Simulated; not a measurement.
**Carrier doping in MgO**

Consider MgO in the rock salt structure (space group Fm-3m, No. 225).

```yaml
crystal:
  lattice:
    - [0.00000, 2.12722, 2.12722]
    - [2.12722, 0.00000, 2.12722]
    - [2.12722, 2.12722, 0.00000]
  atoms:
    - { symbol: O, position: [0.00000, 0.00000, 0.00000] }
    - { symbol: Mg, position: [0.50000, 0.50000, 0.50000] }
```

Carriers are added at fixed cell with a uniform background; the Fermi–Dirac width is that of 300 K.

All numbers come from plane-wave PAW DFT at the PBE level (unnamed code 420 eV), no spin-orbit coupling, earlier PAW set.

Base values:

| Property | Result |
|---|---|
| Gap between the host's bands | 4.46 eV |

The aim is a gap between the host's bands between 4.96 eV and 5.31 eV. Which of these changes reaches it?
A. electrons 7.0×10^21 cm⁻³
B. holes 2.0×10^22 cm⁻³
C. holes 1.0×10^21 cm⁻³

B, holes 2.0×10^22 cm⁻³. It gives 5.19 eV; holes 1.0×10^21 cm⁻³ gives 4.50 eV; electrons 7.0×10^21 cm⁻³ gives 4.30 eV. Changes not listed may reach it too

Charged cell with a jellium background: band edges are those of the host's band count, energies are not comparable with the neutral cell, and many-body gap narrowing is missing. All runs are non-spin-polarised; a magnetic state, which dense holes in the O 2p bands can favour, was not tried. No phonon test of stability was made.
